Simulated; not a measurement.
Starting geometry of a relaxation of a model of amorphous IGZO (In12Ga6Zn9O35), as a machine-learned potential (CHGNet) left it. It is a model cell: composition and starting density were chosen by hand, and all elements were melted together. Formal charges leave 2 electrons over.

```yaml
crystal:
  lattice:
    - [9.26548, 0.00000, 0.00000]
    - [0.00000, 9.26548, 0.00000]
    - [0.00000, 0.00000, 9.26548]
  atoms:
    - { symbol: In, position: [0.68079, 0.01996, 0.69368] }
    - { symbol: In, position: [0.82435, 0.30851, 0.87108] }
    - { symbol: In, position: [0.94098, 0.35438, 0.21672] }
    - { symbol: In, position: [0.01072, 0.03638, 0.02181] }
    - { symbol: In, position: [0.15228, 0.43732, 0.54398] }
    - { symbol: In, position: [0.04094, 0.64560, 0.93061] }
    - { symbol: In, position: [0.87714, 0.69499, 0.55770] }
    - { symbol: In, position: [0.33391, 0.99212, 0.92100] }
    - { symbol: In, position: [0.20181, 0.79389, 0.30384] }
    - { symbol: In, position: [0.46849, 0.36183, 0.70324] }
    - { symbol: In, position: [0.29809, 0.69380, 0.70095] }
    - { symbol: In, position: [0.06195, 0.97696, 0.62764] }
    - { symbol: Ga, position: [0.85079, 0.74533, 0.23906] }
    - { symbol: Ga, position: [0.66752, 0.65097, 0.82113] }
    - { symbol: Ga, position: [0.82940, 0.07712, 0.35484] }
    - { symbol: Ga, position: [0.50449, 0.23068, 0.04993] }
    - { symbol: Ga, position: [0.28717, 0.44808, 0.20778] }
    - { symbol: Ga, position: [0.53773, 0.95875, 0.26593] }
    - { symbol: Zn, position: [0.71631, 0.91487, 0.00975] }
    - { symbol: Zn, position: [0.37354, 0.06815, 0.56267] }
    - { symbol: Zn, position: [0.75444, 0.37752, 0.52830] }
    - { symbol: Zn, position: [0.40510, 0.69618, 0.06530] }
    - { symbol: Zn, position: [0.51488, 0.62528, 0.39710] }
    - { symbol: Zn, position: [0.20261, 0.13248, 0.28542] }
    - { symbol: Zn, position: [0.53614, 0.27919, 0.35942] }
    - { symbol: Zn, position: [0.17644, 0.29595, 0.85410] }
    - { symbol: Zn, position: [0.66683, 0.53113, 0.11358] }
    - { symbol: O, position: [0.21364, 0.98020, 0.12553] }
    - { symbol: O, position: [0.16962, 0.49584, 0.77778] }
    - { symbol: O, position: [0.87456, 0.55850, 0.15064] }
    - { symbol: O, position: [0.38325, 0.24193, 0.89242] }
    - { symbol: O, position: [0.98999, 0.79401, 0.37655] }
    - { symbol: O, position: [0.21149, 0.98887, 0.45348] }
    - { symbol: O, position: [0.54092, 0.07370, 0.42743] }
    - { symbol: O, position: [0.54809, 0.43451, 0.49641] }
    - { symbol: O, position: [0.83727, 0.53925, 0.83510] }
    - { symbol: O, position: [0.72024, 0.68242, 0.38623] }
    - { symbol: O, position: [0.05583, 0.76283, 0.70057] }
    - { symbol: O, position: [0.01447, 0.28931, 0.99946] }
    - { symbol: O, position: [0.75831, 0.26841, 0.33732] }
    - { symbol: O, position: [0.45831, 0.96966, 0.72782] }
    - { symbol: O, position: [0.47184, 0.52469, 0.19943] }
    - { symbol: O, position: [0.38050, 0.25485, 0.21020] }
    - { symbol: O, position: [0.42886, 0.79715, 0.27192] }
    - { symbol: O, position: [0.73112, 0.79668, 0.70198] }
    - { symbol: O, position: [0.48968, 0.57564, 0.76842] }
    - { symbol: O, position: [0.29039, 0.26487, 0.60123] }
    - { symbol: O, position: [0.67808, 0.25826, 0.69843] }
    - { symbol: O, position: [0.13381, 0.07458, 0.82162] }
    - { symbol: O, position: [0.18982, 0.61235, 0.13927] }
    - { symbol: O, position: [0.86040, 0.03971, 0.54760] }
    - { symbol: O, position: [0.80884, 0.06589, 0.89141] }
    - { symbol: O, position: [0.92816, 0.81835, 0.04868] }
    - { symbol: O, position: [0.61855, 0.72144, 0.00464] }
    - { symbol: O, position: [0.28243, 0.62660, 0.48124] }
    - { symbol: O, position: [0.98733, 0.12296, 0.24142] }
    - { symbol: O, position: [0.52461, 0.02788, 0.06777] }
    - { symbol: O, position: [0.74011, 0.93836, 0.23672] }
    - { symbol: O, position: [0.93370, 0.47682, 0.52554] }
    - { symbol: O, position: [0.27500, 0.76917, 0.91101] }
    - { symbol: O, position: [0.14742, 0.35974, 0.32244] }
    - { symbol: O, position: [0.66863, 0.33427, 0.03447] }
```

The numbers are results of PBE, scalar-relativistic without spin-orbit coupling (plane waves to 420 eV, PAW), not measurements. Sampling: the zone centre alone; Fermi-Dirac width 0.02 eV; no spin polarisation. The cell is held.

Bonds are counted up to In-In 3.12 Å, In-Ga 2.90 Å, In-Zn 2.90 Å, In-O 2.60 Å, Ga-Ga 2.68 Å, Ga-Zn 2.68 Å, Ga-O 2.24 Å, Zn-Zn 2.68 Å, Zn-O 2.60 Å, O-O 1.58 Å. Two cations that share two anions don't count as bonded, nor two that share one unless they lie closer than In-In 3.04 Å, In-Ga 2.82 Å, In-Zn 2.82 Å, Ga-Ga 2.61 Å, Ga-Zn 2.61 Å, Zn-Zn 2.61 Å.

Q: What does the relaxation do?

A: The energy falls by 3 meV/atom in 8 steps, and the largest force component goes from 0.39 to 0.006 eV/Å. The calculation finished and met its thresholds. Stress components of up to 4.1 GPa stay. Mean coordination at one set of cut-offs (metal atoms count anions alone where O, N, F or Cl are present): In 5.25 to 5.33, Ga 4.17 to 4.17, Zn 4.56 to 4.67, O 3.69 to 3.74.

Q: Which 12 atoms move most, and how (Å, apart from the cell's own change and a common shift)?

A: 
```tsv
atom	dx	dy	dz
O37	0.02	-0.21	-0.16
O45	-0.09	-0.07	-0.19
O30	0.08	0.00	-0.16
O59	0.02	-0.09	-0.14
O36	-0.04	-0.02	-0.14
O47	-0.05	0.00	0.12
Zn27	0.04	0.07	0.10
O41	-0.05	-0.10	-0.05
O46	-0.03	-0.02	0.11
In7	0.01	-0.10	-0.05
O62	0.02	0.07	0.06
O51	0.03	0.08	0.03
```
